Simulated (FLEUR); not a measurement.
**Convergence study of the k-point mesh at a smearing width of 0.02 eV for W (Im-3m, 1 atom in the cell)**

```yaml
crystal:
  lattice:
    - [-1.57210, 1.57210, 1.57210]
    - [1.57210, -1.57210, 1.57210]
    - [1.57210, 1.57210, -1.57210]
  atoms:
    - { symbol: W, position: [0.00000, 0.00000, 0.00000] }
```

Method of the run: FLEUR with PBE, all-electron FLAPW (FLEUR), scalar-relativistic valence.

Base settings: Kmax = 4.2 1/bohr; GmaxXC = 16.8 1/bohr; xcFunctional = pbe; jspins = 1; l_soc = F; mode = hist; fermiSmearingEnergy = 0.00367493 Htr; mesh (inpgen div1-3) = 9 9 9; inpgen gamma flag = false; Gmax = 16.8 1/bohr.

In this ladder: fermiSmearingEnergy = 0.00073499 Htr. Moved along: kpt_gamma.

Only quantities that move along the ladder and can be compared are tabulated.

Core times come from one kind of shared machine, to one figure; runs under 30 s give none.

The starting cell has typed, rounded lattice constants, without a prior relaxation at this level. Its lattice was rescaled by up to half a per cent. Spin polarisation is off. Values depend on the basis (sphere radii, cutoffs, local orbitals), which need not be converged.

Steps (kpt_div): 5 5 5; 6 6 6; 8 8 8; 9 9 9; 11 11 11; 13 13 13; 16 16 16; 19 19 19; 24 24 24; 29 29 29; 35 35 35.

**Question.** What is the coarsest kpt_div that holds the free energy within 5 meV/atom of the last step, with all finer ones?

**Answer.** 16 16 16, at about 0.1 of the last step's time; the step before is off by 14 meV/atom.

```tsv
kpt_div	free energy less the last step's (meV/atom)	core time / last (rough)
5 5 5	-46.81	–
6 6 6	-53.09	–
8 8 8	1.23	–
9 9 9	-9.95	–
11 11 11	22.76	–
13 13 13	-13.94	–
16 16 16	-2.86	0.1
19 19 19	-1.83	0.2
24 24 24	-0.88	0.3
29 29 29	1.30	0.4
35 35 35	0.00	1
```
